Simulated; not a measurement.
A structure of MoTe2 on MoTe2 (MoTe2 trigonal-prismatic (1H)) off equilibrium:

```yaml
crystal:
  lattice:
    - [3.50361, 0.00000, 0.00000]
    - [-1.75181, 3.03422, 0.00000]
    - [0.00000, 0.00000, 28.34000]
  atoms:
    - { symbol: Te, position: [0.66667, 0.33333, 0.31757] }
    - { symbol: Mo, position: [0.33333, 0.66667, 0.38144] }
    - { symbol: Te, position: [0.66667, 0.33333, 0.44531] }
    - { symbol: Te, position: [0.66667, 0.33333, 0.55469] }
    - { symbol: Mo, position: [0.33333, 0.66667, 0.61856] }
    - { symbol: Te, position: [0.66667, 0.33333, 0.68243] }
```

All values below come from PBE (plane waves to 420 eV, PAW). Spin–orbit coupling is left out; the runs are not spin-polarised. Its k-point mesh 9×9×1, Fermi–Dirac width 0.01 eV. A dipole correction is on.

### Question
What forces act on the atoms (eV/Å, in the order given)?

### Answer
```json
[
 {"atom": "Te1", "Fx": "0.000", "Fy": "0.000", "Fz": "-0.248"},
 {"atom": "Mo2", "Fx": "0.000", "Fy": "0.000", "Fz": "-0.307"},
 {"atom": "Te3", "Fx": "0.000", "Fy": "0.000", "Fz": "-1.374"},
 {"atom": "Te4", "Fx": "0.000", "Fy": "0.000", "Fz": "1.374"},
 {"atom": "Mo5", "Fx": "0.000", "Fy": "0.000", "Fz": "0.306"},
 {"atom": "Te6", "Fx": "0.000", "Fy": "0.000", "Fz": "0.248"}
]
```
